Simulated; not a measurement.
Defect migration in NbAs (I4_1md): As vacancy, neutral cell. The step: a nearby As atom hops onto the vacant site; the atom moves 3.32 Å along (0.00, 0.49, -0.24) of the unit cell; the moving atom starts with neighbours As at 3.39; 2 Nb at 2.61, 2 Nb at 2.64, 2 Nb at 2.65 Å and ends with As at 3.39; 2 Nb at 2.61, 3 Nb at 2.64, Nb at 2.68 Å. DFT values are from the program (plane-wave PAW, 420 eV unless said) in a cell of 48 host sites, spin-restricted, static, with no finite-size correction. Forms of the defect that were not tried may lie lower. For the PBE band: the saddle point's order was not checked, and it lies on a symmetry element of the cell, where a band can be held.

```json
[
 {"Level": "CHGNet universal potential (has no charge state), its own band", "Forward barrier (eV)": "0.85", "Cost of the band or of the saddle's single point": "-"},
 {"Level": "PBE, a 2×2×2 k-point mesh shifted by half a step, band relaxed", "Forward barrier (eV)": "2.02", "Cost of the band or of the saddle's single point": "roughly 80 core-minutes"},
 {"Level": "PBE, a 3×4×3 k-point mesh shifted by half a step, same geometries", "Forward barrier (eV)": "1.96", "Cost of the band or of the saddle's single point": "very roughly 14 core-minutes"},
 {"Level": "r2SCAN at 500 eV, a 2×2×2 k-point mesh shifted by half a step, same geometries", "Forward barrier (eV)": "…", "Cost of the band or of the saddle's single point": "about 7 core-minutes (a rough figure)"}
]
```

Q: What belongs in the gaps?

A: 
- r2SCAN at 500 eV, a 2×2×2 k-point mesh shifted by half a step, same geometries, Forward barrier (eV): 2.19

The program is a code for electronic structure.
